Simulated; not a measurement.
Given:

```yaml
crystal:
  lattice:
    - [3.23654, 0.00000, 0.00000]
    - [-1.61827, 2.80293, 0.00000]
    - [0.00000, 0.00000, 12.26065]
  atoms:
    - { symbol: Se, position: [0.66667, 0.33333, 0.36420] }
    - { symbol: Mo, position: [0.33333, 0.66667, 0.50000] }
    - { symbol: Se, position: [0.66667, 0.33333, 0.63580] }
    - { symbol: Se, position: [0.00000, 0.00000, 0.86413] }
    - { symbol: Mo, position: [0.66667, 0.33333, 0.00000] }
    - { symbol: Se, position: [0.00000, 0.00000, 0.13587] }
```

No spin polarisation.

Method: PBEsol-D3(BJ) (plane waves to 420 eV, PAW, spin-orbit coupling left out). k-mesh 12×12×3 (Γ-centred); smearing 0.05 eV (Fermi–Dirac).

What band gap does the calculation give?

0.53 eV.

Predict the gap character (in this cell's own zone, which can be folded).

Indirect, Γ → K–Γ (41 % along).

Stability against distortions was not tested. The cell was made from MoSe₂ in the 2H-MoS2 type structure (space group P6_3/mmc, No. 194; layered, stacked along the Cartesian z axis) by this change: the layers are restacked (two layers a cell, second shifted by a/√3 one way, start P-6m2; a/√3 is a third of the long diagonal of a hexagonal layer's cell, and shifts in brackets are in units of the in-plane vectors) and relaxed.

The program is an electronic-structure code.
